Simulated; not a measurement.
Cell and atoms of amorphous Ge24N32:

```
CELL_PARAMETERS angstrom
      9.02402     0.00000     0.00000
      0.00000     9.02402     0.00000
      0.00000     0.00000     9.02402
ATOMIC_POSITIONS crystal
  Ge 0.62934 0.37203 0.92780
  Ge 0.64445 0.03621 0.84196
  Ge 0.32886 0.24220 0.82229
  Ge 0.24931 0.52291 0.25028
  Ge 0.31976 0.19603 0.18457
  Ge 0.11614 0.98032 0.36205
  Ge 0.43444 0.83881 0.15356
  Ge 0.10513 0.02672 0.65384
  Ge 0.53917 0.50346 0.56644
  Ge 0.01901 0.33893 0.02520
  Ge 0.00062 0.73052 0.80120
  Ge 0.20995 0.31218 0.50468
  Ge 0.00367 0.70490 0.15295
  Ge 0.86049 0.42099 0.69942
  Ge 0.85797 0.18206 0.42353
  Ge 0.96145 0.56313 0.46235
  Ge 0.64059 0.08614 0.20158
  Ge 0.26007 0.69820 0.57731
  Ge 0.07128 0.01890 0.01315
  Ge 0.54777 0.20015 0.58509
  Ge 0.70467 0.73177 0.01866
  Ge 0.54496 0.52057 0.23400
  Ge 0.71167 0.77965 0.40353
  Ge 0.37108 0.61803 0.84444
  N  0.90293 0.73747 0.98168
  N  0.16702 0.22214 0.68666
  N  0.57940 0.82767 0.88590
  N  0.64931 0.84304 0.19139
  N  0.87482 0.37865 0.89196
  N  0.46250 0.10004 0.74242
  N  0.18060 0.64179 0.76641
  N  0.40959 0.34446 0.53994
  N  0.41624 0.42000 0.89221
  N  0.38911 0.67014 0.25799
  N  0.93691 0.35848 0.51019
  N  0.85378 0.12665 0.22140
  N  0.12478 0.88428 0.16963
  N  0.96479 0.02601 0.50148
  N  0.89450 0.62436 0.65156
  N  0.20540 0.19233 0.99674
  N  0.17866 0.18258 0.33642
  N  0.59593 0.18299 0.01174
  N  0.65252 0.55471 0.40398
  N  0.93921 0.15776 0.10265
  N  0.43405 0.79499 0.94511
  N  0.65469 0.53488 0.06334
  N  0.04240 0.93813 0.82369
  N  0.39032 0.38073 0.22347
  N  0.43378 0.03191 0.21645
  N  0.91095 0.70538 0.33097
  N  0.65689 0.14914 0.42174
  N  0.65703 0.37786 0.69476
  N  0.08891 0.51283 0.12678
  N  0.21714 0.89036 0.52419
  N  0.44807 0.66227 0.65078
  N  0.17438 0.53224 0.45193
```

Methods: PBE, scalar-relativistic without spin-orbit coupling; r2SCAN, scalar-relativistic without spin-orbit coupling; HSE06, scalar-relativistic without spin-orbit coupling; PBE0, scalar-relativistic without spin-orbit coupling. Neutral PBE cell, which sets geometry, pressure and energy: sampling: a 2×2×2 Γ-centred mesh; Fermi-Dirac width 0.02 eV; no spin polarisation. Exact exchange is cut at the faces of this 9 Å cell, which leaves hybrid gaps a finite-size error.

It comes from a melt-quench run on a machine-learned potential (CHGNet), relaxed afterwards by DFT. N atoms were pushed apart under 1.9 Å during the dynamics, to hinder bonds among them. The hot cell started wider than the set density and was brought back towards it in steps. It is the lowest in DFT energy of 2 quenches. It is a model cell: composition and starting density were chosen by hand, and all elements were melted together. No dispersion term was used. Its density started from a set value of 4.56 and ended at 4.95 g/cm³. Cooling (nominally 69 K/ps over its main leg) ran many orders faster than in experiment, which tends to leave more defects and strain. Values belong to this one cell and scatter from quench to quench. The volume was free in the relaxation, at fixed shape.

**Question.** Give the pressure, the energy against reference phases and the spacing of the highest filled and lowest empty levels.

**Answer.** 
The pressure on a 2×2×2 Γ-centred mesh is -0.07 GPa, the largest force and stress component on that mesh (the relaxation ran on the zone centre alone) is 0.25 eV/Å and 5.0 GPa and the energy relative to beta Ge3N4 (lowest mix at this level among the phases computed, not always the ambient ones) is 0.321 eV/atom. The gap on a 2×2×2 Γ-centred mesh (PBE) is 0.45 eV. The gap at the zone centre (PBE) comes out as 0.70 eV and the gap at the zone centre (r2SCAN) is 0.90 eV. The gap at the zone centre (HSE06) comes out as 1.51 eV and the gap at the zone centre (PBE0) is 2.23 eV.

**Question.** At PBE and the zone centre, how localised are the states just below and above the Fermi level (participation number: the atoms over which a state spreads)?

**Answer.** The highest filled state is spread over 8.8 atoms' worth, largest on Ge2, with weights by element (charge in smoothed Voronoi cells) N 0.61, Ge 0.39. The lowest empty state is spread over 39.8 atoms' worth, largest on Ge10, with weights by element (charge in smoothed Voronoi cells) N 0.53, Ge 0.47.

Bonds are counted up to Ge-Ge 2.81 Å, Ge-N 2.34 Å, N-N 1.70 Å. Two cations that share two anions don't count as bonded, nor two that share one unless they lie closer than Ge-Ge 2.57 Å.

A PBE run started with 1 μB on atoms that lack a bond or may hold spare charge lost its moments; other starts weren't tried.
